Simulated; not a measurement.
Results of r²SCAN (plane waves, PAW) for chalcopyrite LiInTe₂.

Numerical settings: plane-wave cutoff 560 eV, 8×8×8 k mesh, Fermi–Dirac smearing 0.01 eV, scalar-relativistic PAW data made under PBE.

Shape and atoms are relaxed at each volume.

Pressure at four volumes; x = ln(V/33.384 Å³). One pressure is withheld.

```
V (Å³/atom)        x  P (GPa)
-----------  -------  -------
32.048       -0.0408        ?
32.716       -0.0202    0.549
33.384        0.0000    0.000
34.719        0.0392   -0.931
```

Question: Pass a parabola P(x) through the three rows shown, estimate the bulk modulus and its pressure derivative near zero pressure, and predict the withheld pressure.

Answer: Slopes between the rows: (0.000 − (0.549))/(0.0000 − (-0.0202)) = -27.18 and (-0.931 − (0.000))/(0.0392 − (0.0000)) = -23.75 GPa. Their difference over the span 0.0594 is c = 3.43/0.0594 = 57.7 GPa, so P(x) = 0.549 + (-27.18)(x − (-0.0202)) + 57.7 (x − (-0.0202))(x − (0.0000)). At the middle row B = −dP/dx = −[-27.18 + 57.7 × 0.0202] = 26.0 GPa, and B′ = dB/dP = 2c/B = 4.4. At x = -0.0408 the parabola gives 1.157 GPa; the run gives 1.163 GPa. The Birch–Murnaghan fit to the energies at all volumes has B0 = 25.9 GPa and B′ = 4.6.

Note: the bulk modulus comes from volumes at which shape and atoms were relaxed.

Spin–orbit coupling is not included.
